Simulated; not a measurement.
```
CELL_PARAMETERS angstrom
      7.02359    -0.00006     0.00007
     -0.00003     5.91856     0.00006
      0.00004     0.00005     5.57805
ATOMIC_POSITIONS crystal
  Zn 0.03901 0.35268 0.02106
  Zn 0.46050 0.35267 0.02105
  Zn 0.24975 0.84617 0.01597
  Zn 0.74975 0.76965 0.93403
  Zn 0.24975 0.15362 0.51598
  Zn 0.74975 0.23013 0.43404
  Zn 0.46051 0.64713 0.52104
  Zn 0.03900 0.64711 0.52105
  O  0.02664 0.33518 0.37949
  O  0.47287 0.33518 0.37948
  O  0.24975 0.83581 0.38279
  Se 0.74976 0.81479 0.37090
  O  0.24975 0.16398 0.88280
  Se 0.74976 0.18499 0.87094
  O  0.47286 0.66461 0.87947
  O  0.02663 0.66461 0.87948
```

The mixing enthalpy is taken against the end members in the wurtzite type (which need not be the stable form of ZnSe), relaxed in the same cell and mesh.

Levels used, each named beside its values: PBE (plane waves to 420 eV, PAW); PBE with spin-orbit coupling (plane waves to 420 eV, PAW). Geometries and values that name no level are of the first. Values not marked SOC have no spin–orbit coupling; PBE gaps are too small against experiment. Its k-point mesh 3×4×4, Fermi–Dirac width 0.01 eV.

Q: Give the composition and order of this alloy cell, and its volume, bond lengths, mixing enthalpy and gap.

A: A 16-atom cell of Zn(O,Se) started in the wurtzite structure, site fractions O 0.750, Se 0.250, short-range order -0.11 among the nearest mixed sites of the first mixed sublattice (0 is random, a negative value favours unlike neighbours), space group Pmc2_1 at the end, an ordered arrangement that its symmetry holds.
```
Quantity                                                                                           Value
----------------------------------------------------------  --------------------------------------------
volume per atom                                                                                 14.49 Å³
O–Zn bonds (within 1.22 times the sum of covalent radii)    2.028 Å on average, from 2.004 to 2.064 (24)
Se–Zn bonds (within 1.22 times the sum of covalent radii)    2.439 Å on average, from 2.411 to 2.483 (8)
mixing enthalpy per site of the mixed sublattice                                                 159 meV
departure of the mean lattice parameter from Vegard's line                                        -0.5 %
PBE gap over the mesh and listed points off it                                                   0.75 eV
PBE+SOC gap over the mesh and listed points off it                                               0.74 eV
```
